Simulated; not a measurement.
A user runs the unnamed code on a (001) slab of Zr (cut from a parent of space group no. 194; 4 atoms in the cell) and asks whether the run is sound. The aim is a self-consistent single point with DFT, PBE, plane waves, PAW files.

Cell that was meant: a = 3.2194 Å, b = 3.2194 Å, c = 21.7689 Å, α = 90.00°, β = 90.00°, γ = 120.00°.

Part of the input:

Unnamed-code input:
```yaml
    - { symbol: Zr, position: [-0.00960700, -0.01162100, 0.43912800] }
    - { symbol: Zr, position: [0.33794800, 0.68131200, 0.32048600] }
    - { symbol: Zr, position: [0.66164700, 0.33075500, 0.56037700] }
basis:
  ecutwfc: 125.0
kpoints:
  mp_grid:
    grid: [12, 12, 1]
```

Log, with long lists cut:

```
   [... lines left out ...]
Bands: 29, of which v1, the nominal top of the filled ones, is band 24 counted from 1 (23 counted from 0)
Symmetry: 1 space group operations
Space group: P1 (ITA 1), of the structure as read, at distance tolerance 5.8e-5 Å
k-points: 74 of 144 (time reversal used)
Initial density: superposition of atomic densities (neutral atoms: chi_scale 0, normalization atom)
Initial wavefunctions: pseudopotential atomic-orbital guess
Eigensolver: davidson
Functional: x = pbe(κ = 0.804, μ = 0.2195149727645171), c = pbe(β = 0.06672455060314922)
SCF iter   1: F=—  HF=-16691.857492 eV  |F-HF|=—  |Δ(HF+E_count)|=         —  Δρ=1.03e-1  dr2=5.89e1  ethr=3.10e-3  ⟨swp⟩=5.6  Hψ=9322  notcnv=0
all-band conjugate gradients solve this SCF's bands
preconditioner: auto → LDOS
SCF iter   2: F=—  HF=-16681.662617 eV  |F-HF|=—  |Δ(HF+E_count)|=    1.02e1  S|Δr|=    0.00e0  Δρ=3.15e-2  dr2=1.81e1  ethr=3.10e-3  ⟨swp⟩=3.7  Hψ=14123  notcnv=0
   [... lines left out ...]
SCF iter   9: F=—  HF=-16680.650858 eV  |F-HF|=—  |Δ(HF+E_count)|=   9.90e-4  S|Δr|=    0.00e0  Δρ=1.67e-5  dr2=1.61e-6  ethr=3.92e-8  ⟨swp⟩=2.6  Hψ=4346  notcnv=0  defer=97
SCF iter  10: F=—  HF=-16680.650858 eV  |F-HF|=—  |Δ(HF+E_count)|=   1.09e-7  S|Δr|=    0.00e0  Δρ=6.01e-6  dr2=2.06e-7  ethr=3.36e-9  ⟨swp⟩=2.5  Hψ=3579  notcnv=0  defer=97
SCF iter  11: F=-16680.650858 eV  HF=-16680.650858 eV  |F-HF|=1.60e-8  |Δ(HF+E_count)|=   1.28e-8  S|Δr|=    0.00e0  Δρ=1.96e-6  dr2=2.51e-8  ethr=2.08e-10  ⟨swp⟩=11.1  Hψ=9856  notcnv=0
SCF 1 converged in 11 iterations: F = -16680.650858 eV  dr2 = 2.51e-8
Stability not checked (fill_not_monotonic)
Free energy (F): -16680.650858 eV
Internal energy: -16680.622000 eV  (E = F + TS)
E sigma→0 (E₀):  -16680.641239 eV
Entropy (-TS):   -0.028858 eV (-7.214 meV/atom)
Fermi energy:    4.824953 eV
--- Forces (eV/Å), atoms counted from 1 ---
  atom   1  Zr     0.01620886    -0.00219817    -1.28969418
  atom   2  Zr     0.00548862    -0.03200376    -0.62973756
  atom   3  Zr    -0.00015840     0.02690598     1.30100539
  atom   4  Zr    -0.02153666     0.00728597     0.61835941
--- Stress (GPa, compression-positive) ---
       -7.727997       0.057504       0.014733
        0.057504      -7.883935      -0.037445
        0.014733      -0.037445      -7.547443
  P = ⅓ Tr σ = -7.7198 GPa (-77.198 kbar)
  The stress holds the Pulay correction. Without it, at fixed plane waves, as pw.x and ABINIT print it: P = -120.6815 GPa
```

Question: Is anything amiss in this input, and did it matter?

Answer: The run is not sound. The fault is a basis or grid far too coarse for these potentials. Far below the cutoff that the potentials were made for, the basis cannot represent the orbitals near the nuclei, and energies, forces and above all the stress go wrong. To fix it, restore the cutoff that the potentials need and check convergence. The run converged in 11 iterations without an error; against the sound input the free energy goes up by 13.2 eV/atom and the largest force goes from 0.460 to 1.301 eV/Å.

The sound input it was made from differs as follows (other fixes are possible):
```diff
-basis:
-  ecutwfc: 125.0
```

With that input, the run converged in 11 iterations: free energy E − TS (on the zero of these files) -16733.5035 eV; Fermi level (on the code's own zero) 4.60 eV; pressure averaged over the cell with its vacuum -1.82 GPa; largest force (vector length) 0.460 eV/Å (DFT, PBE, plane waves, PAW files).

On the sound input: the starting cell was generated: these elements placed on a structure prototype, without a prior relaxation; it need not be a known phase or ordering of this composition. The slab is cut from that crystal, and its faces are unrelaxed. Its atoms were displaced at random.
